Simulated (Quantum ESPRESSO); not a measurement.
## Short convergence ladders for a (001) slab of SrO (cut from a parent of space group no. 225; 4 atoms in the cell)

```
SrO
1.0
    3.63043     0.00000     0.00000
   -3.63043     3.63043     0.00000
    0.00000     0.00000    16.56719
O Sr
2 2
Direct
  0.00000   0.50000   0.57748
  0.00000   0.00000   0.42252
  0.00000   0.00000   0.57748
  0.00000   0.50000   0.42252
```

Base method: PBEsol, GBRV 1.5 ultrasoft (PBESOL) pseudopotentials (plane waves; Quantum ESPRESSO 7.5).

Base settings: ecutwfc = 40 Ry; ecutrho = 200 Ry; occupations = smearing; smearing = fermi-dirac; degauss = 0.0036749 Ry; potentials = {O: o_pbesol_v1.2.uspp.F.UPF, Sr: sr_pbesol_v1.uspp.F.UPF}; K_POINTS = automatic 4 4 1 0 0 0; conv_thr = 1e-09 Ry; mixing_beta = 0.4.

The count of work is k-points × plane waves × bands × iterations; it is no time. 

**The k-point mesh**

Only quantities that move along the ladder and can be compared are tabulated.

```tsv
K_POINTS	free energy less the last step's (meV/atom)	largest difference of a force vector from the last step's (eV/Å)	gap on the mesh (eV)	count of work / last
automatic 3 3 1 0 0 0	6.33	0.008	2.422	0.033
automatic 4 4 1 0 0 0	0.91	0.001	2.435	0.071
automatic 6 6 1 0 0 0	0.03	0.000	2.438	0.11
automatic 8 8 1 0 0 0	0.00	0.000	2.439	0.16
automatic 11 11 1 0 0 0	0.00	0.000	2.439	0.23
automatic 15 15 1 0 0 0	0.00	0.000	2.439	0.40
automatic 20 20 1 0 0 0	0.00	0.000	2.439	0.73
automatic 24 24 1 0 0 0	0.00	0.000	2.439	1.0
```

Coarsest K_POINTS that holds the forces within 0.005 eV/Å of the last step, with all finer ones: automatic 4 4 1 0 0 0, at 0.071 of the last step's count of work; the step before is off by 0.008 eV/Å.

Coarsest K_POINTS that holds the free energy within 1 meV/atom of the last step, with all finer ones: automatic 4 4 1 0 0 0, at 0.071 of the last step's count of work; the step before is off by 6.3 meV/atom.

**The depth of the slab**

Surface energy = (E_slab − N e_bulk)/2A, with e_bulk from the bulk crystal on its finest mesh (328 k-points); errors per atom of slab and bulk, whose meshes differ, grow with N.

The mesh stays at the base's, so the ladder's end is converged at best in this setting alone.

Only quantities that move along the ladder and can be compared are tabulated.

| atoms | unrelaxed surface energy (J/m²) | gap on the mesh (eV) | count of work / last |
|---|---|---|---|
| 4 | 0.599 | 2.435 | 0.068 |
| 8 | 0.609 | 2.637 | 0.17 |
| 12 | 0.611 | 2.696 | 0.32 |
| 16 | 0.613 | 2.713 | 0.51 |
| 20 | 0.615 | 2.716 | 0.85 |
| 24 | 0.617 | 2.702 | 1.0 |

State of the unrelaxed surface energy at the end of the ladder: still drifting one way, by 0.004 J/m² over the last two steps, so the last step is no safe reference.

Smallest size that holds the gap on the mesh within 0.05 eV of the last step, with all finer ones: 12, at 0.32 of the last step's count of work; the step before is off by 0.065 eV.

On the base run: the starting cell has typed, rounded lattice constants, without a prior relaxation at this level. The slab is cut from that crystal, and its faces are unrelaxed. Its lattice was rescaled by up to half a per cent. Spin polarisation is off, though cut faces can carry moments; a gap of a slab can lie between surface states.
